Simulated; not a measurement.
Data:

```
CELL_PARAMETERS angstrom
      3.57527     0.00000     0.00000
     -1.78763     3.09627     0.00000
      0.00000     0.00000    18.79264
ATOMIC_POSITIONS crystal
  Pt 0.00000 0.00000 0.50000
  S  0.33333 0.66667 0.56536
  S  0.66667 0.33333 0.43464
```

The numbers are results of HSE06, rigid bands (plane waves, PAW, scalar-relativistic), not measurements. Cell: cell and atoms relaxed with PBE.

Predict the electron conductivity mass (n e² τ/σ) at 300 K, by direction if it differs.

0.39 mₑ in the plane, the same in both directions; the layer doesn't conduct across the vacuum.

And the band gap?

2.58 eV at this level.

Rigid bands, one relaxation time for all states, no polarons. Spin-orbit coupling is left out; where it splits the top of the valence band it changes the hole mass and lowers the gap. Geometry: cell and atoms relaxed with PBE.

Model free-standing layer, not matched to a measured one here: monolayer PtS2.
